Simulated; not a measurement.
Starting structure for H on the 1x1 (110) surface of 3C silicon carbide (cut with top plane C + Si), one in a 1x1 cell, started at the site 'top C'.

Host crystal: 3C silicon carbide, with a band gap (PBE, scalar-relativistic without spin-orbit coupling).

```xyz
13
Lattice="3.0971 0.0000 0.0000 0.0000 4.3800 0.0000 0.0000 0.0000 27.0000" Properties=species:S:1:pos:R:3 pbc="T T T"
C      0.0000     3.2273     9.6400
Si     1.5486     2.3762     9.8826
C      1.5486     1.0384    11.1621
Si     0.0000    -0.0299    11.1216
C      0.0000     3.2647    12.7216
Si     1.5486     2.1693    12.7410
C      1.5486     1.0745    14.2783
Si     0.0000    -0.0209    14.2591
C      0.0000     3.2281    15.8378
Si     1.5486     2.1597    15.8784
C      1.5486     1.0368    17.3600
Si     0.0000     0.1858    17.1174
H      1.5486     1.0368    18.4600
```

The numbers are results of PBE (plane waves to 420 eV, PAW), not measurements.

Slab: 13 atoms, 7.7 Å thick at the start under the adsorbate (thin: gaps and levels are the slab's own); k 6x6x1, smearing 0.01 eV, dipole-corrected; 6 atoms held, the rest relaxed; held to the start's symmetry, so lower structures may exist; spin-polarised, no spin-orbit, no U, no dispersion correction. Held atoms (counted from 1): 1, 2, 3, 4, 5, 6.

Task: Which atoms move most when this structure relaxes, how far, and what energy is gained?

Result: the energy falls by 1.00 eV. The run ends with a moment of 1.0 μB a cell, a value that depends on the mesh. At the end it is bonded to C. In PBE it is, or lies within 0.03 eV of, the lowest of the starts that converged. Moves over a fifth of the largest (Å, atoms counted from 1):

```tsv
atom	Δx	Δy	Δz
H13	0.00	0.65	-0.21
Si12	0.00	-0.20	0.23
```

Path of the relaxation:

```tsv
step	E − E_final (eV)
1	1.005
2	0.530
3	0.131
4	0.029
5	0.017
6	0.000
8	0.000
```
